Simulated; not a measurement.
The parent structure is InAs in the zinc blende structure (space group F-43m, No. 216; a = 6.186 Å). Axes: x, y, z lie along the cube axes.

Calculations: PBE/PAW, spin-orbit coupling left out.

For the base:

```
Item      Value
--------  -----
Band gap   zero
```

Perturbation: a free-standing slab of 4 layers (8 atoms, 2 a layer) is cut normal to [110], with 15 Å of vacuum and the in-plane cell held at bulk.

Question: Predict the new change of the spacing d12 from its bulk value of 2.187 Å.

Answer: The change of the spacing d12 from its bulk value of 2.187 Å amounts to -7.3 %.

Question: What happens to the band gap?

Answer: The band gap changes from zero to 0.79 eV.

No phonon test of stability was made. All final runs are without spin polarisation. The zero or small gap of InAs can change with the level of theory.
